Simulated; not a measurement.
Start of a relaxation of (Ga,In)As alloy cell Ga3In5As8 (zinc blende start), prepared with a machine-learned potential:

```xyz
32
Lattice="-6.0304 6.0304 6.0304 6.0305 -6.0303 6.0305 6.0306 6.0305 -6.0304" Properties=species:S:1:pos:R:3 pbc="T T T"
In     5.9606     2.9928    -3.0543
In     5.9935    -0.0359    -0.0701
In     6.0639    -3.0464     2.9977
In     3.0874     6.0093    -2.9946
Ga     0.0554    -0.0136     0.0179
Ga     2.9897     2.9576     0.0146
In     2.9891     0.0713     2.9441
In     6.0409     3.0860     3.0845
In     3.0907    -2.9973     6.0632
In    -0.0157     6.0130     0.0346
Ga     0.0128     3.0009     3.0017
In     2.9968     5.9988     3.0290
In    -0.0222     0.0715     6.0558
Ga     2.9984     3.0315     6.0474
Ga    -3.0292     6.0202     3.0426
Ga    -3.0307     3.0402     5.9737
As     1.4972    -1.5037     4.5149
As     7.5191     1.4912     1.5158
As     1.5870     4.4517    -1.4312
As    -1.5018     1.6712     4.5142
As     1.4110     1.5874     1.4340
As     4.4427     4.4391     1.4204
As     4.4456     1.5811     4.6026
As    -4.4457     4.6147     4.5964
As    -1.4966     4.5382     1.6938
As     1.5945     7.6198     1.4254
As     1.5027     4.3561     4.5186
As     4.6174    -4.6237     4.5950
As     1.6773     1.4986     7.5449
As     4.5262     4.5332    -4.6914
As     4.3618     1.5037    -1.5133
As     4.4480    -1.5929     1.4385
```

Computed with PBE (plane waves to 420 eV, PAW). Spin–orbit coupling is left out. Its k-point mesh 3×3×3, Fermi–Dirac width 0.01 eV.

Held fixed: nothing of the cell; free forces relaxed under 0.03 eV/Å.

Task: What does it relax into, and how much energy is released?

Result: The energy falls by 0.064 eV, and the end has space group P1.

```xyz
32
Lattice="-6.0182 6.0204 6.0176 6.0243 -6.0217 6.0250 6.0189 6.0224 -6.0189" Properties=species:S:1:pos:R:3 pbc="T T T"
In     5.9748     3.0152    -3.0610
In     5.9744    -0.0497    -0.0447
In     6.0762    -3.0652     3.0091
In     3.0612     6.0211    -3.0131
Ga     0.0353     0.0087    -0.0103
Ga     2.9387     2.9655    -0.0065
In     2.9537     0.0463     2.9643
In     6.0195     3.0620     3.0575
In     3.0679    -3.0118     6.0856
In     0.0068     6.0278     0.0545
Ga    -0.0069     3.0194     3.0262
In     3.0130     5.9666     3.0003
In     0.0009     0.0422     6.0212
Ga     3.0289     2.9942     6.0123
Ga    -2.9972     6.0367     3.0702
Ga    -2.9967     3.0769     5.9759
As     1.5037    -1.5236     4.5155
As     7.4863     1.4788     1.5190
As     1.5679     4.4660    -1.4413
As    -1.4994     1.6588     4.5097
As     1.3795     1.5835     1.4448
As     4.4448     4.4198     1.3993
As     4.4549     1.5477     4.5791
As    -4.4488     4.6180     4.5770
As    -1.4900     4.5477     1.7025
As     1.6133     7.6168     1.4328
As     1.5072     4.3539     4.5129
As     4.5949    -4.6152     4.5771
As     1.6857     1.4745     7.5313
As     4.5219     4.5373    -4.6907
As     4.3763     1.5197    -1.5030
As     4.4511    -1.5867     1.4772
```
